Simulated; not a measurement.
Start of a relaxation of fcc Au (0 0 1) on zinc-blende GaAs (0 0 1) (film strained to the substrate, started from cuts of the bulks and a machine-learned relaxation), prepared with a machine-learned potential:

```xyz
23
Lattice="4.0628 0.0000 0.0386 0.0000 4.0628 -0.0245 1.6442 0.1552 29.0314" Properties=species:S:1:pos:R:3 pbc="T T T"
As     4.9375     2.0181     2.4357
As     4.5401     2.0364     8.2293
As     2.6765     4.0604     5.2912
As     4.6089     2.1070    14.0150
As     2.4910     4.1241    11.0586
Ga     4.7097     4.0566     3.8483
Ga     2.9346     2.0362     0.9035
Ga     4.5263     4.0586     9.6524
Ga     2.5152     2.0353     6.7395
Ga     4.8251     4.1495    15.5151
Ga     2.5869     2.0862    12.5479
Au     0.8280     0.1032    19.4462
Au     2.8512     2.1346    19.4178
Au     2.8000     0.0933    17.0954
Au     0.7925     2.1278    17.3288
Au     4.8437     0.1353    23.8453
Au     2.8059     2.1661    23.8000
Au     2.8626     0.1176    21.6281
Au     0.8290     2.1499    21.6059
Au     4.6568     0.1537    28.3760
Au     2.6283     2.1853    28.0745
Au     2.7228     0.1480    26.0244
Au     4.7473     2.1791    25.9995
```

Computed with PBE (plane waves to 420 eV, PAW). Scalar-relativistic, without spin–orbit coupling; the runs are not spin-polarised. Its k-point mesh 8×8×1, Fermi–Dirac width 0.05 eV.

Held fixed: cell quantities a, b, gamma; free forces relaxed under 0.04 eV/Å.

Task: What does it relax into, and how much energy is released?

Result: The energy falls by 0.180 eV, and the end has space group P1.

```xyz
23
Lattice="4.0628 0.0000 0.0414 0.0000 4.0628 -0.0234 1.6635 0.1639 29.0977" Properties=species:S:1:pos:R:3 pbc="T T T"
As     4.8828     2.0342     2.4913
As     4.7996     2.0653     8.2470
As     2.7967     4.0839     5.3407
As     4.7519     2.1026    14.0035
As     2.7432     4.1170    11.0885
Ga     4.8434     4.0737     3.9225
Ga     2.8772     2.0275     0.9728
Ga     4.7872     4.1044     9.6726
Ga     2.7822     2.0608     6.7882
Ga     4.7614     4.1431    15.4879
Ga     2.7322     2.0940    12.5380
Au     0.6984     0.1056    19.4958
Au     2.7284     2.1374    19.5339
Au     2.7194     0.0916    17.1517
Au     0.6927     2.1246    17.4044
Au     4.7198     0.1303    23.8658
Au     2.6915     2.1616    23.8467
Au     2.7174     0.1183    21.6955
Au     0.6890     2.1498    21.6558
Au     4.6257     0.1512    28.4332
Au     2.5947     2.1813    28.0861
Au     2.6475     0.1408    25.9950
Au     4.6789     2.1725    26.0392
```
